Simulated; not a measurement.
Input and output of a zone-centre phonon calculation for Sb (I4/mcm, 4 atoms in the cell).

Computed with LDA (PW92), default PAW files made with PBE (plane waves).

```
Sb
1.0
   -4.01792     4.01792     2.01941
    4.01792    -4.01792     2.01941
    4.01792     4.01792    -2.01941
Sb
4
Direct
  0.34874   0.15126   0.50000
  0.65126   0.84874   0.50000
  0.15126   0.65126   0.80252
  0.84874   0.34874   0.19748
```

Reference input (self-consistent single point, DFT, LDA (PW92), plane waves, default PAW files made with PBE): basis.ecutwfc = 30.9 Ry; kpoints.mp_grid.grid = 7 7 7; hamiltonian.xc = lda; hamiltonian.pseudopotentials = {kind: paw} (the program's default PAW files); scf.occupations.method = gaussian; scf.occupations.width = 0.0073 Ry. This run's input differs from it in these lines:

Input:
```diff
@@ -14,3 +14,3 @@
   mp_grid:
-    grid: [7, 7, 7]
+    grid: [5, 5, 5]
 hamiltonian:
@@ -23,6 +23,4 @@
     width: 0.0073 Ry
-output:
-  forces: true
-  eigenvalues: true
-  stress: true
+phonons:
+  method: dfpt
```

Output, abridged:

```
SCF iter   1: F=—  HF=-25342.096014 eV  |F-HF|=—  |Δ(HF+E_count)|=         —  Δρ=6.27e-3  dr2=2.10e-2  ethr=1.77e-3  ⟨swp⟩=6.7  Hψ=5858  notcnv=0
all-band conjugate gradients solve this SCF's bands
preconditioner: auto → LDOS
SCF iter   2: F=—  HF=-25342.088010 eV  |F-HF|=—  |Δ(HF+E_count)|=   8.00e-3  Δρ=1.68e-3  dr2=2.82e-3  ethr=3.50e-5  ⟨swp⟩=2.0  Hψ=2742  notcnv=0
   [... lines left out ...]
SCF iter   6: F=—  HF=-25342.086186 eV  |F-HF|=—  |Δ(HF+E_count)|=   2.88e-6  Δρ=7.00e-6  dr2=9.92e-8  ethr=1.14e-8  ⟨swp⟩=2.0  Hψ=2535  notcnv=0
SCF iter   7: F=—  HF=-25342.086130 eV  |F-HF|=—  |Δ(HF+E_count)|=   5.63e-5  Δρ=1.20e-6  dr2=3.02e-9  ethr=1.65e-10  ⟨swp⟩=2.0  Hψ=1703  notcnv=0
SCF iter   8: F=—  HF=-25342.086130 eV  |F-HF|=—  |Δ(HF+E_count)|=  8.91e-10  Δρ=1.73e-7  dr2=4.37e-11  ethr=5.04e-12  ⟨swp⟩=2.0  Hψ=1737  notcnv=0
SCF iter   9: F=-25342.086130 eV  HF=-25342.086130 eV  |F-HF|=0.00e0  |Δ(HF+E_count)|=  4.00e-11  Δρ=3.26e-8  dr2=8.79e-13  ethr=1.00e-12  ⟨swp⟩=9.1  Hψ=7040  notcnv=0
SCF 1 converged in 9 iterations: F = -25342.086130 eV  dr2 = 8.79e-13
DFPT response loops at Γ: preconditioner auto → Kerker (q_TF=auto, 2.397 Å⁻¹) (partly filled bands, converged f_vac=0.111) …
Free energy (F): -25342.086130 eV
Internal energy: -25342.074073 eV  (E = F + TS)
E sigma→0 (E₀):  -25342.080102 eV
Entropy (-TS):   -0.012057 eV (-3.014 meV/atom)
Fermi energy:    8.526342 eV
--- Phonons (Γ-DFPT): 2 representative perturbations + reference, on 39 of 125 k-points (Σ response iterations 6) ---
  k mesh reduced under 2 symmetry operations, with k and −k counted as one. Each operation leaves every solved displacement unchanged or reverses it
  ASR residual: 1.143e-5 → 0.000e0 eV/Å²; symmetrization residual: 1.570e-7 eV/Å²
  ASR residual per site (eV/Å²): 1.14e-5 1.14e-5 1.14e-5 1.14e-5
  Γ frequencies (cm⁻¹): 0.00 0.00 0.00 40.49 66.72 66.72 71.94 87.06 98.78 98.78 102.53 123.60
  non-analytic LO–TO correction: not included (Born effective charges unavailable; polar crystals: no LO–TO splitting at Γ)
```

The run converged in 9 iterations. 

Summary of the result:
Free energy E − TS (on the zero of these files): -25342.0861 eV
Fermi level (on the code's own zero): 8.53 eV
Zone-centre frequencies (cm⁻¹; negative means imaginary): 0, 0, 0, 40, 67, 67, 72, 87, 99, 99, 103, 124

The starting cell comes from a database of computed structures (which also holds hypothetical and non-ambient phases and stackings), without a prior relaxation at this level. Its lattice was rescaled by up to half a per cent. This is not antimony's ambient phase, which is rhombohedral. Spin-orbit coupling is off.

The 5×5×5 mesh is coarse for this metal: on the reference's 7×7×7 mesh the free energy is -25342.139 eV. The frequencies may shift on a denser mesh too.

Cost on one core of a shared machine: roughly 70 s.
